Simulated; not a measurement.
Take SrHfO₃ in the cubic perovskite structure (space group Pm-3m, No. 221) as the base.

```yaml
crystal:
  lattice:
    - [4.10580, 0.00000, 0.00000]
    - [0.00000, 4.10580, 0.00000]
    - [0.00000, 0.00000, 4.10580]
  atoms:
    - { symbol: Sr, position: [0.50000, 0.50000, 0.50000] }
    - { symbol: Hf, position: [0.00000, 0.00000, 0.00000] }
    - { symbol: O, position: [0.00000, 0.50000, 0.00000] }
    - { symbol: O, position: [0.50000, 0.00000, 0.00000] }
    - { symbol: O, position: [0.00000, 0.00000, 0.50000] }
```

The other end (x = 1) is SrHfC$_{3}$ in the cubic perovskite structure (space group Pm-3m, No. 221; a hypothetical phase, not in the database extracts checked): 15.84 Å³/atom, gap zero; this end may not be an ambient phase.

The values are results of PBEsol, spin-orbit coupling left out, not measurements.

C replaces a fraction x of O; each row is one arrangement (x, atoms in the cell, starting space group or random), fully relaxed.

One change was made to it. Results:

```tsv
quantity	base	after
mixing energy (to 0.01 eV only: unlike meshes or grids) (against an end that may be hypothetical)	–	+0.15 eV/atom
band gap	3.72 eV	zero
deviation of the volume from the linear (Vegard-type) interpolation	–	+0.6 %
```

Problem. Which change produced these results?
A) x(C) = 0.667, 10 atoms, Pmma
B) x(C) = 0.167, 10 atoms, Pmmm
C) x(C) = 0.5, 10 atoms, Cmmm

Solution. B, x(C) = 0.167, 10 atoms, Pmmm. For comparison, the mixing energy in the other runs: x(C) = 0.667, 10 atoms, Pmma gives +0.04 eV/atom; x(C) = 0.5, 10 atoms, Cmmm gives -0.13 eV/atom.

The magnetic state is the one reached from the starting moments; the real material's order can differ, and small cells can't hold many antiferromagnetic ones. Each cell is one ordered arrangement of few atoms, which overstates ordering effects compared with a random alloy. With Hf present, leaving out spin-orbit coupling can change the band edges. Whether these cells are dynamically stable was not tested. Spin-polarised in the final run: Sr2Hf2CO5; the other runs are not. Many cubic perovskites are stable only at high temperature; tilts and polar distortions were not tested. SrHfC3 has a high density of states at the Fermi level and may be magnetic at this level. Under x(C) = 0.667, 10 atoms, Pmma and x(C) = 0.5, 10 atoms, Cmmm the cell changed shape so far that it is another structure.
